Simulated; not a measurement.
Start of a relaxation of rock-salt TiN (1 1 1) on 4H silicon carbide (0 0 1) (film strained to the substrate, faces as cut), prepared with a machine-learned potential:

```yaml
crystal:
  lattice:
    - [3.09409, 0.00000, 0.03321]
    - [1.54704, 2.67956, 0.02267]
    - [1.36316, 0.51749, 30.00043]
  atoms:
    - { symbol: Si, position: [0.01117, 0.03012, 0.04799] }
    - { symbol: Si, position: [0.94696, 0.96742, 0.21651] }
    - { symbol: Si, position: [0.30520, 0.33023, 0.13212] }
    - { symbol: Si, position: [0.58781, 0.61652, 0.30095] }
    - { symbol: C, position: [0.98036, 0.00341, 0.11040] }
    - { symbol: C, position: [0.92967, 0.95441, 0.27960] }
    - { symbol: C, position: [0.28858, 0.30637, 0.19503] }
    - { symbol: C, position: [0.68193, 0.70945, 0.02202] }
    - { symbol: Si, position: [0.89132, 0.93677, 0.38523] }
    - { symbol: Si, position: [0.80724, 0.91085, 0.55404] }
    - { symbol: Si, position: [0.18534, 0.25774, 0.46988] }
    - { symbol: Si, position: [0.42544, 0.56310, 0.63810] }
    - { symbol: C, position: [0.86167, 0.92871, 0.44842] }
    - { symbol: C, position: [0.76960, 0.90026, 0.61714] }
    - { symbol: C, position: [0.15014, 0.24842, 0.53320] }
    - { symbol: C, position: [0.56687, 0.60770, 0.36407] }
    - { symbol: N, position: [0.38465, 0.55057, 0.69654] }
    - { symbol: N, position: [0.67624, 0.86660, 0.77198] }
    - { symbol: N, position: [0.96982, 0.17622, 0.85085] }
    - { symbol: N, position: [0.26349, 0.48701, 0.93025] }
    - { symbol: Ti, position: [0.02838, 0.21226, 0.73070] }
    - { symbol: Ti, position: [0.32305, 0.52445, 0.81038] }
    - { symbol: Ti, position: [0.61709, 0.83146, 0.88893] }
    - { symbol: Ti, position: [0.89860, 0.14958, 0.96583] }
```

The numbers are results of PBE (plane waves to 420 eV, PAW), not measurements. Scalar-relativistic, without spin–orbit coupling; the runs are not spin-polarised. Its k-point mesh 12×12×1, Fermi–Dirac width 0.05 eV.

Held fixed: cell quantities a, b, gamma; free forces relaxed under 0.04 eV/Å.

Question: What does it relax into, and how much energy is released?

Answer: The energy falls by 0.221 eV, and the end has space group Cm.

```yaml
crystal:
  lattice:
    - [3.09416, 0.00003, 0.02624]
    - [1.54695, 2.67951, 0.03265]
    - [1.29339, 0.66765, 30.21010]
  atoms:
    - { symbol: Si, position: [0.96486, 0.06846, 0.04967] }
    - { symbol: Si, position: [0.90910, 0.01247, 0.21734] }
    - { symbol: Si, position: [0.27038, 0.37377, 0.13344] }
    - { symbol: Si, position: [0.54767, 0.65132, 0.30122] }
    - { symbol: C, position: [0.94409, 0.04750, 0.11228] }
    - { symbol: C, position: [0.88816, 0.99170, 0.27991] }
    - { symbol: C, position: [0.24949, 0.35280, 0.19625] }
    - { symbol: C, position: [0.63963, 0.74347, 0.02502] }
    - { symbol: Si, position: [0.85279, 0.95693, 0.38510] }
    - { symbol: Si, position: [0.79621, 0.90160, 0.55289] }
    - { symbol: Si, position: [0.15785, 0.26259, 0.46899] }
    - { symbol: Si, position: [0.43472, 0.54072, 0.63641] }
    - { symbol: C, position: [0.83169, 0.93630, 0.44768] }
    - { symbol: C, position: [0.77507, 0.88094, 0.61556] }
    - { symbol: C, position: [0.13664, 0.24190, 0.53178] }
    - { symbol: C, position: [0.52654, 0.63059, 0.36401] }
    - { symbol: N, position: [0.41519, 0.52154, 0.69440] }
    - { symbol: N, position: [0.72306, 0.82960, 0.77049] }
    - { symbol: N, position: [0.02987, 0.13628, 0.85026] }
    - { symbol: N, position: [0.33667, 0.44272, 0.93052] }
    - { symbol: Ti, position: [0.06976, 0.17652, 0.72996] }
    - { symbol: Ti, position: [0.37662, 0.48314, 0.80989] }
    - { symbol: Ti, position: [0.68310, 0.78928, 0.89095] }
    - { symbol: Ti, position: [0.99148, 0.09751, 0.96617] }
```
